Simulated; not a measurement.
Band-edge transport in semiconductors and insulators: AlSb (F-43m) under several functionals (unnamed code with spin-orbit coupling). The PBE cell:

AlSb is taken in the cubic space group F-43m (No. 216), the zinc blende structure, Pearson symbol cF8. Lattice parameters: a = b = c = 6.225 Å, α = β = γ = 90.00°. Al on 4a sees 4 Sb at 2.695 Å (tetrahedral). Sb on 4c sees 4 Al at 2.695 Å (tetrahedral). (Neighbours: up to the widest gap in distance over summed covalent radii, below 1.35, at either atom; cation-cation and far metal-metal contacts left out.)
(The calculation used a cell of 2 atoms; values per cell refer to that cell.)

| Functional | cell relaxed with | volume (Å³/atom) | band gap | electron conductivity mass | hole conductivity mass | Seebeck coefficient, n-type 1e19 cm⁻³ |
|---|---|---|---|---|---|---|
| PBE | PBE | 30.15 | 1.03 eV | 0.23 mₑ | 0.41 mₑ | -337 μV/K |
| PBEsol | PBEsol | 29.18 | 0.93 eV | 0.36 mₑ | 0.39 mₑ | -327 μV/K |
| r2SCAN | r2SCAN | 29.47 | (withheld) | (withheld) | (withheld) | (withheld) |

### Question
Given the cheaper levels, estimate the r2SCAN row.

### Answer

- r2SCAN, band gap: 1.30 eV
- r2SCAN, electron conductivity mass: 0.35 mₑ
- r2SCAN, hole conductivity mass: 0.39 mₑ
- r2SCAN, Seebeck coefficient, n-type 1e19 cm⁻³: -327 μV/K

For the band gap, PBE gives 1.03 eV and r2SCAN 1.30 eV: PBE lies 21 % below.

The PBE and r2SCAN rows stand on cells whose volumes differ by 2.3 %, so the difference holds the effect of the cell as well as that of the functional.

Masses are for dilute carriers at 300 K, harmonic means over directions unless an axis is named. Seebeck coefficients are for the stated density at 300 K, with one relaxation time for all states and whether or not that doping can be reached.
